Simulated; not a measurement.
We consider Rb2Te (Fm-3m, No. 225, 3 atoms in the cell; start mp-441), described by G0W0@PBEsol+SOC (unnamed code hard PAW, contour deformation, complete-basis limit, spin–orbit shift from PBEsol).

Run with largest k mesh 6×6×6 (not extrapolated in the mesh).

Cell (relaxed with PBEsol):

```cif
data_Rb2Te
_chemical_formula_sum 'Rb2 Te1'
_space_group_name_H-M_alt 'P 1'
_space_group_IT_number 1
_cell_length_a 5.95817
_cell_length_b 5.95817
_cell_length_c 5.95817
_cell_angle_alpha 60.000
_cell_angle_beta 60.000
_cell_angle_gamma 60.000
loop_
_space_group_symop_operation_xyz
  'x, y, z'
loop_
_atom_site_label
_atom_site_type_symbol
_atom_site_fract_x
_atom_site_fract_y
_atom_site_fract_z
_atom_site_occupancy
Rb1 Rb 0.25000 0.25000 0.25000 1
Rb2 Rb 0.75000 0.75000 0.75000 1
Te1 Te 0.00000 0.00000 0.00000 1
```

Question: What does this level give for the band gap?

Answer: 
- band gap: 3.21 eV

Note: spin–orbit coupling enters as the shift of the gap found with a semilocal functional.

Computed values are for the static lattice.

Cost on a shared machine: roughly 90 core-minutes.

A start named mp-… is a Materials Project structure, which need not be a measured phase.
